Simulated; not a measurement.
We look at the energy of configuration A over configuration B. The value is E(A) − E(B).

Cell A: a stack of composition Zr4W28O4 built on W (bcc, Im-3m) (100), with 28 atoms on that crystal's sites, 36 atoms, square cell of 6.37 Å (40.5 Å²), symmetry P4mm within 0.02 Å, 11.6 Å thick under 17 Å of vacuum, in-plane vectors held at the crystal's, which may strain the added film; planes from bottom to top: W4 × 7 | Zr4O4, its two faces unlike (dipole correction applied); spin state with PBE: run without spin, k-point mesh 6×6×1.
```
W7ZrO
1.0
    6.36741     0.00000     0.00000
    0.00000     6.36741     0.00000
    0.00000     0.00000    28.51854
W Zr O
28 4 4
Cartesian
  0.00000   0.00000   8.24264
  3.18370   0.00000   8.24264
  0.00000   3.18370   8.24264
  3.18370   3.18370   8.24264
  1.59185   1.59185   9.65383
  4.77556   1.59185   9.65383
  1.59185   4.77556   9.65383
  4.77556   4.77556   9.65383
  0.00000   0.00000  11.27769
  3.18370   0.00000  11.27769
  0.00000   3.18370  11.27769
  3.18370   3.18370  11.27769
  1.59185   1.59185  12.86584
  4.77556   1.59185  12.86584
  1.59185   4.77556  12.86584
  4.77556   4.77556  12.86584
  0.00000   0.00000  14.43797
  3.18370   0.00000  14.43797
  0.00000   3.18370  14.43797
  3.18370   3.18370  14.43797
  1.59185   1.59185  16.06219
  4.77556   1.59185  16.06219
  1.59185   4.77556  16.06219
  4.77556   4.77556  16.06219
  0.00000   0.00000  17.57059
  3.18370   0.00000  17.57059
  0.00000   3.18370  17.57059
  3.18370   3.18370  17.57059
  1.59185   1.59185  19.46374
  1.59185   4.77556  19.46374
  4.77556   1.59185  19.46374
  4.77556   4.77556  19.46374
  3.18370   3.18370  19.83529
  3.18370   0.00000  19.83529
  0.00000   3.18370  19.83529
  0.00000   0.00000  19.83529
```

Cell B: a stack of composition Zr4W28O4 built on W (bcc, Im-3m) (100), with 28 atoms on that crystal's sites, 36 atoms, square cell of 6.37 Å (40.5 Å²), symmetry P4mm within 0.02 Å, 12.7 Å thick under 16 Å of vacuum, in-plane vectors held at the crystal's, which may strain the added film; planes from bottom to top: W4 × 7 | O4 | Zr4, its two faces unlike (dipole correction applied); spin state with PBE: run without spin, k-point mesh 6×6×1.
```yaml
crystal:
  lattice:
    - [6.36741, 0.00000, 0.00000]
    - [0.00000, 6.36741, 0.00000]
    - [0.00000, 0.00000, 28.31736]
  atoms:
    - { symbol: W, position: [0.00000, 0.00000, 0.28317] }
    - { symbol: W, position: [0.50000, 0.00000, 0.28317] }
    - { symbol: W, position: [0.00000, 0.50000, 0.28317] }
    - { symbol: W, position: [0.50000, 0.50000, 0.28317] }
    - { symbol: W, position: [0.25000, 0.25000, 0.33292] }
    - { symbol: W, position: [0.75000, 0.25000, 0.33292] }
    - { symbol: W, position: [0.25000, 0.75000, 0.33292] }
    - { symbol: W, position: [0.75000, 0.75000, 0.33292] }
    - { symbol: W, position: [0.00000, 0.00000, 0.39064] }
    - { symbol: W, position: [0.50000, 0.00000, 0.39064] }
    - { symbol: W, position: [0.00000, 0.50000, 0.39064] }
    - { symbol: W, position: [0.50000, 0.50000, 0.39064] }
    - { symbol: W, position: [0.25000, 0.25000, 0.44626] }
    - { symbol: W, position: [0.75000, 0.25000, 0.44626] }
    - { symbol: W, position: [0.25000, 0.75000, 0.44626] }
    - { symbol: W, position: [0.75000, 0.75000, 0.44626] }
    - { symbol: W, position: [0.00000, 0.00000, 0.50218] }
    - { symbol: W, position: [0.50000, 0.00000, 0.50218] }
    - { symbol: W, position: [0.00000, 0.50000, 0.50218] }
    - { symbol: W, position: [0.50000, 0.50000, 0.50218] }
    - { symbol: W, position: [0.25000, 0.25000, 0.55819] }
    - { symbol: W, position: [0.75000, 0.25000, 0.55819] }
    - { symbol: W, position: [0.25000, 0.75000, 0.55819] }
    - { symbol: W, position: [0.75000, 0.75000, 0.55819] }
    - { symbol: W, position: [0.00000, 0.00000, 0.61182] }
    - { symbol: W, position: [0.50000, 0.00000, 0.61182] }
    - { symbol: W, position: [0.00000, 0.50000, 0.61182] }
    - { symbol: W, position: [0.50000, 0.50000, 0.61182] }
    - { symbol: Zr, position: [0.25000, 0.25000, 0.73220] }
    - { symbol: Zr, position: [0.25000, 0.75000, 0.73220] }
    - { symbol: Zr, position: [0.75000, 0.25000, 0.73220] }
    - { symbol: Zr, position: [0.75000, 0.75000, 0.73220] }
    - { symbol: O, position: [0.25000, 0.25000, 0.66641] }
    - { symbol: O, position: [0.25000, 0.75000, 0.66641] }
    - { symbol: O, position: [0.75000, 0.25000, 0.66641] }
    - { symbol: O, position: [0.75000, 0.75000, 0.66641] }
```

Computed with an electronic-structure code (plane waves, PAW), the program's default PAW set, cutoff 420 eV, 500 eV for r2SCAN. The structures are at rest with PBE, within the held lattices; other levels are single points on them. Neutral cells; Fermi-Dirac smearing of at most 0.10 eV in the solids, energies taken to zero width. The lattices are those relaxed with PBE or held as stated, so at other levels the solids can be strained, which adds to the spread. Larger cells are relaxed from a start prepared with the learned potential CHGNet, on a coarser mesh till forces fall under 0.03 eV/Å, which some starts already meet. A dispersion term (D3(BJ), or D4 for r2SCAN) was computed beside these levels and is taken off wherever the name lacks it. The PAW files were made for PBE and serve at the other functionals too. Space groups of crystals are read within 0.01 Å. Nuclei at rest; no vibrational terms. No structure search was made; lower ones may exist. Spin-orbit coupling is left out. No Hubbard U is applied. Values are for these cell sizes. Cell A has symmetry P4mm within 0.02 Å and got no random move, so less symmetric positions, which may lie lower, weren't tried. Cell B has symmetry P4mm within 0.02 Å and got no random move, so less symmetric positions, which may lie lower, weren't tried.

Give the value at the level r2SCAN.

-19.42 eV for A less B, so A lies lower.

How does the value move with the functional?


| Functional | value (eV) | less r2SCAN |
|---|---|---|
| PBE | -18.14 | 1.28 |

The levels shown span 1.28 eV, from r2SCAN (-19.42) to PBE (-18.14).

The program is an electronic-structure code.
